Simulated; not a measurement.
Functionals compared on the (101) surface of NbAs in its 1x1 cell (cut with top plane As, bottom plane Nb), outermost plane spacing 0.83 Å in the ideal cut (one of several cuts of this face), in the program (plane waves, PAW). The structure was relaxed with PBE; the other rows are single points on it, each with its references at the same level. Cutoff 420 eV (500 eV for r2SCAN). The surface energy is the mean of two unlike faces.

Slab: 16 atoms, As8Nb8, 12.2 Å thick at the start; k 11x6x1, smearing 0.1 eV, dipole-corrected; all atoms relaxed; held to the part of the start's symmetry that mesh and held atoms allow; no spin, no spin-orbit, no U. These notes are the PBE run's.

```
functional  surface energy (J/m²)  work function of the top face (eV)           rough cost of the single point
----------  ---------------------  ----------------------------------  ---------------------------------------
PBE                          2.24                                5.20                                        –
LDA                          2.67                                5.46          around 2.6 core-minutes (rough)
PBEsol                       2.54                                5.27                 roughly 2.7 core-minutes
RPBE                         2.05                                5.10  about 2.6 core-minutes (a rough figure)
r2SCAN                       2.43                                5.40                   roughly 6 core-minutes
```

The program is an electronic-structure code.
